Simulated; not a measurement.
Given:

Host crystal: monolayer 1H WS2, with a band gap (PBE, scalar-relativistic without spin-orbit coupling).

End structure of CH4 on monolayer 1H WS2, one in a 3x3 cell, started at the site 'hollow S-S-S':

```yaml
crystal:
  lattice:
    - [9.56220, 0.00000, 0.00000]
    - [-4.78110, 8.28111, 0.00000]
    - [0.00000, 0.00000, 22.50000]
  atoms:
    - { symbol: W, position: [0.11107, 0.22218, 0.49996] }
    - { symbol: W, position: [0.11108, 0.55555, 0.50000] }
    - { symbol: W, position: [0.11108, 0.88894, 0.49997] }
    - { symbol: W, position: [0.44442, 0.22223, 0.49987] }
    - { symbol: W, position: [0.44444, 0.55556, 0.50000] }
    - { symbol: W, position: [0.44446, 0.88893, 0.50000] }
    - { symbol: W, position: [0.77778, 0.22222, 0.49987] }
    - { symbol: W, position: [0.77778, 0.55558, 0.49987] }
    - { symbol: W, position: [0.77783, 0.88893, 0.49996] }
    - { symbol: S, position: [0.22247, 0.11127, 0.56950] }
    - { symbol: S, position: [0.22216, 0.44434, 0.56962] }
    - { symbol: S, position: [0.22217, 0.77785, 0.56963] }
    - { symbol: S, position: [0.55562, 0.11128, 0.56954] }
    - { symbol: S, position: [0.55562, 0.44439, 0.56953] }
    - { symbol: S, position: [0.55567, 0.77783, 0.56962] }
    - { symbol: S, position: [0.88875, 0.11123, 0.56950] }
    - { symbol: S, position: [0.88873, 0.44438, 0.56954] }
    - { symbol: S, position: [0.88877, 0.77754, 0.56950] }
    - { symbol: S, position: [0.22211, 0.11107, 0.43029] }
    - { symbol: S, position: [0.22221, 0.44445, 0.43039] }
    - { symbol: S, position: [0.22222, 0.77779, 0.43040] }
    - { symbol: S, position: [0.55549, 0.11100, 0.43030] }
    - { symbol: S, position: [0.55549, 0.44452, 0.43029] }
    - { symbol: S, position: [0.55556, 0.77779, 0.43039] }
    - { symbol: S, position: [0.88894, 0.11107, 0.43029] }
    - { symbol: S, position: [0.88901, 0.44451, 0.43030] }
    - { symbol: S, position: [0.88894, 0.77790, 0.43029] }
    - { symbol: C, position: [0.99994, 0.00030, 0.71580] }
    - { symbol: H, position: [0.07688, 0.95377, 0.69953] }
    - { symbol: H, position: [0.04655, 0.12372, 0.69944] }
    - { symbol: H, position: [0.87660, 0.92343, 0.69938] }
    - { symbol: H, position: [0.99972, 0.00030, 0.76448] }
```

Slab: 32 atoms; k 2x2x1, smearing 0.01 eV, dipole-corrected; 1 atoms held, the rest relaxed; no symmetry held; no spin, no spin-orbit, no U. At the end no host atom lies within bonding distance. In D3-corrected PBE it is, or lies within 0.03 eV of, the lowest of the starts that converged.

A negative adsorption energy means that the adsorbate is more stable on the surface than in its reference.

Problem. Give the adsorption energy against CH4(g) at the level PBE with D3(BJ) dispersion run with an electronic-structure code.

Solution. -0.16 eV

Problem. What is the computed change of the step from the bottom to the top vacuum level, against the clean slab (PBE with D3(BJ) dispersion)?

Solution. -0.031 eV
